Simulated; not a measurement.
Band offsets of InP less GaP at a (001) junction, both in the zinc blende type on the lattice of GaP strained by -2 %, plain interfaces, from a 6/6 superlattice relaxed at PBE. Every level ran on that geometry; hybrids on coarser meshes.

Methods: PBE (plane waves to 420 eV, PAW); r2SCAN (plane waves to 500 eV, PAW); HSE06 (plane waves to 420 eV, PAW); HSE06 with spin-orbit coupling (plane waves to 420 eV, PAW). Geometries and values that name no level are of the first. Values not marked SOC have no spin–orbit coupling; PBE gaps are too small against experiment. Its k-point mesh 6×6×1, Fermi–Dirac width 0.01 eV. HSE06 ran on meshes of its own (5×5×4, 5×5×3, 5×5×1); its edges and gaps are taken over the mesh and over extra points off it, mostly where PBE has its edges.

```
level                     valence offset (eV)  conduction offset (eV)  alignment
------------------------  -------------------  ----------------------  ---------
PBE                                     +0.43                   -0.64     type I
r2SCAN                                  +0.42                   -0.44     type I
HSE06 edges, PBE line-up                  ___                     ___        ___
HSE06                                     ___                     ___          –
HSE06+SOC                                 ___                     ___        ___
```

Problem. Fill in the missing entries.

Solution. 
- HSE06 edges, PBE line-up, valence offset (eV): +0.47
- HSE06 edges, PBE line-up, conduction offset (eV): -0.49
- HSE06 edges, PBE line-up, alignment: type I
- HSE06, valence offset (eV): +0.45
- HSE06, conduction offset (eV): -0.50
- HSE06+SOC, valence offset (eV): +0.45
- HSE06+SOC, conduction offset (eV): -0.50
- HSE06+SOC, alignment: type I

Against the last row, PBE's valence offset differs by -0.02 eV and its conduction offset by -0.14 eV (PBE less that row).
